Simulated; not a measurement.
An input (DFT with PBEsol, PAW potentials and a 420 eV plane-wave cutoff, without spin-orbit coupling):

Input:
```yaml
crystal:
  lattice:
    - [1.8659144679, -4.9399487164, 0]
    - [1.8659144679, 4.9399487164, 0]
    - [0, 0, 3.742104125]
  atoms:
    - { symbol: Zr, position: [0.6451599906, 0.3548400094, 0.25] }
    - { symbol: Zr, position: [0.3548400094, 0.6451599906, 0.75] }
    - { symbol: Si, position: [0.9214176808, 0.0785823192, 0.25] }
    - { symbol: Si, position: [0.0785823192, 0.9214176808, 0.75] }
basis: { ecutwfc: 420, ecutrho_ratio: 4, xc_grid: 2, fft_grid_basis: typed }
kpoints: { mp_grid: { grid: [17, 17, 15] } }
hamiltonian:
  xc: pbesol
  dispersion: none
  pseudopotentials: { kind: paw }
scf: { occupations: { method: fermi_dirac, width: 0.1 } }
relax: { f_tol: 0.005, max_steps: 50, cell: { stress_tol: 0.01, sigma_target: [5, 0, 0, 0, 0, 0] } }
output: { forces: true, stress: true }
checkpoint: { write: state.ck, write_every: 1000 }
```

**Question.** Which symmetry and how many k-points will the program report, and about how many plane waves at Γ?

**Answer.** Space group Cmcm (ITA 63) with 8 operations, k-points 648 of 4335, and 1343 plane waves at Γ.

**Question.** And how do the edges of the conventional cell change under the load?

**Answer.** a shrinks from 3.732 to 3.628 Å, while b grows from 9.880 to 9.912 Å and c from 3.742 to 3.790 Å.

Load acts through the strain it causes; cell and atoms are relaxed under it. sigma_target is in GPa, compression positive, in the order xx, yy, zz, yz, xz, xy. Stability under load was not tested beyond the relaxation. The final runs are not spin-polarised. The cell was made from ZrSi (space group Cmcm, No. 63) by this change: uniaxial stress, 5 GPa compression along x.
